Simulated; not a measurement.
Structure of liquid or glassy (it is in mid-quench) IGZO (In6Ga12Zn6O33) (periodic cell): The frame is taken from the quench, at a set temperature of 1667 K (mean kinetic temperature of the ramp that ends there 1663 K), run with the CHGNet potential and a short-range wall. O atoms were pushed apart under 1.9 Å during the dynamics, to hinder bonds among them. The volume is set by the preparation, not predicted. It is a model cell: composition and starting density were chosen by hand, and all elements were melted together. Levels lie close to the Fermi energy in this frame, and no moments were tried. The stretch lasted under a few ps.

```
Ga4In2Zn2O11
1.0
    8.85721     0.00000     0.00000
    0.00000     8.85721     0.00000
    0.00000     0.00000     8.85721
In Ga Zn O
6 12 6 33
Cartesian
  6.48847   3.98078   1.56686
  0.27324   1.64573   0.10368
  3.24952   8.80855   4.22305
  6.60031   1.61222   3.37858
  8.76410   0.18652   5.99081
  8.56931   7.59784   2.29163
  0.91238   1.78800   2.96809
  4.99367   4.99554   6.18116
  0.69875   4.97911   7.18663
  6.38174   0.71325   0.10706
  5.26976   8.26466   6.63884
  3.52350   1.76085   1.56657
  3.38715   1.69726   7.48410
  3.72145   4.39520   3.02254
  2.31154   2.94435   5.77201
  3.40843   5.22734   0.11736
  0.73324   4.77668   1.56692
  2.22330   8.15798   0.94487
  7.76769   4.48387   5.02655
  7.36546   6.57921   8.15726
  2.18298   6.34548   5.33130
  6.23836   2.27119   6.36229
  5.06731   7.01673   1.63291
  6.07279   6.93598   4.32856
  4.04852   2.92506   6.36463
  1.40461   1.53443   6.81721
  6.38079   2.88141   4.75840
  2.47331   4.86976   1.82428
  4.62256   6.19755   3.29641
  6.56944   4.36077   6.72958
  5.94602   7.70581   8.19900
  2.61829   0.78352   8.84958
  3.30971   4.70120   4.83176
  4.86633   2.94099   2.52540
  2.45144   1.98223   4.09412
  7.49636   1.98211   1.24713
  1.79172   7.54674   2.67882
  6.94435   8.44551   5.42847
  8.47492   0.57373   3.78547
  6.34648   8.55057   1.77646
  3.93676   0.08855   2.23351
  1.07655   4.23406   5.63614
  7.95081   6.23094   3.63158
  1.53027   8.01732   5.16478
  5.34261   5.05823   0.14464
  3.51810   7.18317   0.23534
  7.43836   1.27300   7.53823
  4.91852   1.78117   0.06836
  0.46187   8.36336   0.30124
  8.06072   5.62722   1.00938
  4.54085   6.57375   6.06252
  0.48676   3.85999   8.71418
  3.59309   0.25968   6.23696
  0.09995   3.49617   2.81979
  1.82884   2.44977   1.45776
  2.60773   4.97396   7.48798
  0.17749   6.61836   7.18679
```

Computed with PBE, scalar-relativistic without spin-orbit coupling (plane waves to 420 eV, PAW). Sampling: the zone centre alone; Fermi-Dirac width 0.1 eV; no spin polarisation. One k-point is coarse where levels lie close to the Fermi energy, as here: forces can move by some tenths of an eV/Å on a denser mesh.

### Question
What static pressure (without the ions' kinetic part) does the frame have on this sampling and cutoff?

### Answer
8.21 GPa

### Question
Which atoms bear the largest forces, and how large is the r.m.s. force component?

### Answer
O51 (5.49 eV/Å along [-0.06, 0.99, -0.13]), Ga8 (5.42 eV/Å along [-0.27, -0.96, 0.05]), In4 (5.28 eV/Å along [0.17, -0.75, -0.64]), O38 (4.38 eV/Å along [-0.98, -0.21, -0.01]), O42 (4.00 eV/Å along [-0.84, 0.10, -0.53]), Ga9 (4.00 eV/Å along [0.23, -0.47, 0.85]), Ga13 (3.88 eV/Å along [0.19, -0.76, 0.63]), In2 (3.74 eV/Å along [0.70, 0.29, -0.65]). The r.m.s. component is 1.52 eV/Å.
